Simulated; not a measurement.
Functionals compared on a constructed model of the (110) surface of bcc Mo, a pseudomorphic layer of Cr in the host's stacking (bottom of the slab: a bare face, its two planes held), in the program (plane waves, PAW). The structure was relaxed with PBE; the other rows are single points on it. Cutoff 420 eV.

Set-up: 7 atoms, 13.8 Å thick at the start with caps and adatoms (thin: gaps and levels are the slab's own); mesh 14x14x1; 0.1 eV smearing; dipole correction on; 2 atoms held, the rest relaxed; start symmetry kept, larger cells not searched; spin-polarised, no spin-orbit, no U. The starting moment on Cr vanished, so the values are for a non-magnetic layer; with one Cr atom per cell, antiferromagnetic order within the layer could not form and was not tried. It is one candidate, not shown to be the stable structure of the face. These notes are the PBE run's.

```tsv
functional	work function of the top face (eV)	magnetic moment of the cell (μB)	rough cost of the single point
PBE	4.29	0.00	–
RPBE	(withheld)	0.00	roughly 2.7 core-minutes
```

Problem. Complete the blanks.

Solution. 
- RPBE, work function of the top face (eV): 4.14

The program is a first-principles code.
